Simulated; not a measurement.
GaP under load (space group F-43m), the program with PBEsol with spin-orbit coupling, rigid bands. Condition of this run: hydrostatic pressure -2 GPa (the target of the relaxation). Band gap 1.47 eV, N_c = 4.48e19 cm⁻³ and N_v = 2.33e19 cm⁻³ at 300 K, conductivity masses of 0.316 mₑ (electrons) and 0.490 mₑ (holes). Take k_BT = 0.02585 eV.

What thermal injection velocity √(2k_BT/πm) limits a ballistic channel?

9.57e6 cm/s for electrons and 7.69e6 cm/s for holes, a ratio of √(m_h/m_e) = 1.25, for dilute carriers.

What built-in voltage has an abrupt junction with N_A = 1e17 and N_D = 1e17 cm⁻³, all dopants ionised?

V_bi = E_g/e − (k_BT/e) ln(N_c N_v/(N_A N_D)) = 1.47 − 0.02585 × 11.56 = 1.17 V, for the computed gap.

A film of it is 3 nm thick. Estimate the confinement energies in an infinite well.

ħ²π²/(2m t²) = 0.376 eV·nm²/(m/mₑ × t²) gives 132 meV for electrons and 85.3 meV for holes, so the gap would widen to about 1.69 eV. Finite barriers and nonparabolic bands lower this, and with several valleys or bands the heaviest mass along the normal sets the lowest level, not this average.

Rigid bands with the computed gap; masses take one relaxation time for all states.
